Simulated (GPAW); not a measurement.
## A short convergence ladder for Lu (P6_3/mmc, 2 atoms in the cell)

```
CELL_PARAMETERS angstrom
      1.74125    -3.01593     0.00000
      1.74125     3.01593     0.00000
      0.00000     0.00000     5.52225
ATOMIC_POSITIONS crystal
  Lu 0.33333 0.66667 0.25000
  Lu 0.66667 0.33333 0.75000
```

Base method: PBE, GPAW PAW datasets PBE (gpaw-data 1.0.1) (plane waves; GPAW).

Base settings: mode = pw; ecut = 800 eV; xc = PBE; kpts = 5 5 3; mesh shift (steps) = 0 0 0; occupations.name = methfessel-paxton; occupations.width = 0.1 eV; occupations.order = 0; nbands = -8; convergence.density = 1e-05 e/electron.

The count of work is k-points × plane waves × bands × iterations; it is no time. Core times come from one kind of shared machine, to one figure; runs under 30 s give none.

**The size of a vacancy's supercell**

On Lu (P6_3/mmc, 2 atoms in the cell), and larger cells.

Steps: 1 x 1 x 1 supercell, one Lu atom taken out, nothing relaxed; 2 x 1 x 1 supercell, one Lu atom taken out, nothing relaxed; and so on, with the mesh thinned in proportion.

Only quantities that move along the ladder and can be compared are tabulated.

```csv
atoms,unrelaxed vacancy energy (eV),count of work / last,core time / last (rough)
2,1.376,0.10,0.1
4,1.867,0.79,0.7
8,2.248,1.0,1
```

Smallest size that holds the unrelaxed vacancy energy within 0.1 eV: not settled: the last two steps still differ by 0.38 eV, over half the tolerance, so the ladder does not show it.

On the base run: the starting cell has typed, rounded lattice constants, without a prior relaxation at this level. Its lattice was rescaled by up to half a per cent. Without a gap this mesh is coarse (it stands for a supercell whose shortest vector is 17 Å).
